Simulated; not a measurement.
Consider Au in the fcc (Cu type) structure (space group Fm-3m, No. 225; a = 4.125 Å; relaxed with 0.1 eV smearing). Axes: x, y, z lie along the cube axes.

Level of theory: r2SCAN, without spin-orbit coupling.

For the base:

* **Shortest interatomic distance**: 2.916 Å

One thing is altered: tensor shear ε_xy = +0.57 % (engineering shear γ = 0.0114); the one atom of the primitive cell stays in place by symmetry, so all distances follow the strain.

Problem. How does this affect the stress?

Solution. The stress (xx, yy, zz, yz, xz, xy; compression positive) is (0.0, 0.0, 0.0, 0.0, 0.0, -0.2) GPa on a 27×27×27 k-mesh with 0.1 eV smearing. So small a shear stress in a metal is sensitive to both settings, so it gives only a rough shear constant.

Problem. What does the calculation give for the energy relative to the base after the change?

Solution. The energy stays essentially unchanged.

No phonon test of stability was made.
